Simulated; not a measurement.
Here is the system:

End structure of the (111)B surface of zinc-blende ZnSe, Se-terminated, NH2 on every top atom (bottom of the slab: 2 H on 4 bottom sites):

```xyz
46
Lattice="8.1098 0.0000 0.0000 -4.0549 7.0233 0.0000 0.0000 0.0000 31.0000" Properties=species:S:1:pos:R:3 pbc="T T T"
Zn     2.1867     1.0785     9.2987
Zn     6.0518     1.1880    10.2658
Zn    -0.0305     4.6997    10.2658
Zn     4.2141     4.5902     9.2987
Se     0.0877     2.2904    10.4754
Se     4.0017     2.3716    10.5021
Se    -2.0806     5.8833    10.5021
Se     2.1152     5.8020    10.4754
Zn     0.0000     2.3411    12.9807
Zn     4.0549     2.3411    12.9807
Zn    -2.0275     5.8528    12.9807
Zn     2.0275     5.8528    12.9807
Se     0.0000     0.0000    13.8084
Se     4.0549     0.0000    13.8084
Se    -2.0275     3.5117    13.8084
Se     2.0275     3.5117    13.8084
Zn     0.0146    -0.0143    16.2938
Zn     4.0540     0.0002    16.2844
Zn    -2.0284     3.5119    16.2844
Zn     2.0421     3.4973    16.2938
Se     2.0357     1.1580    17.1437
Se     6.0873     1.1677    17.1178
Se     0.0049     4.6793    17.1178
Se     4.0632     4.6696    17.1437
Zn     2.1652     1.0099    19.6347
Zn     5.9754     1.1803    19.5931
Zn    -0.1070     4.6919    19.5931
Zn     4.1927     4.5216    19.6347
Se     0.0239     2.2848    20.2869
Se     4.0541     2.2432    20.6452
Se    -2.0283     5.7549    20.6452
Se     2.0514     5.7964    20.2869
H      2.0555     1.1535     7.7641
H      4.0830     4.6651     7.7641
N     -0.0274     2.2221    22.1870
H      0.8818     2.6114    22.4686
H     -0.7178     2.9770    22.4380
N      4.3423     1.0170    22.7018
H      4.9104     1.7367    23.1724
H      3.4002     1.1446    23.0971
N     -1.7400     4.5287    22.7018
H     -1.1719     5.2484    23.1724
H     -2.6821     4.6563    23.0971
N      2.0000     5.7338    22.1870
H      2.9092     6.1230    22.4686
H      1.3096     6.4886    22.4380
```

Model: 46-atom slab, 14.8 Å thick at the start with caps and adatoms, 3x3x1 mesh, Fermi-Dirac 0.025 eV, dipole correction, 8 atoms held, the rest relaxed; no symmetry held; no spin (no spin-polarised run to compare, though such a face may carry moments), no spin-orbit, no U. The slab shows no gap over 0.04 eV on its mesh. It is one candidate, not shown to be the stable structure of the face.

Estimate the work function of the top face that PBE returns for this input.

4.18 eV
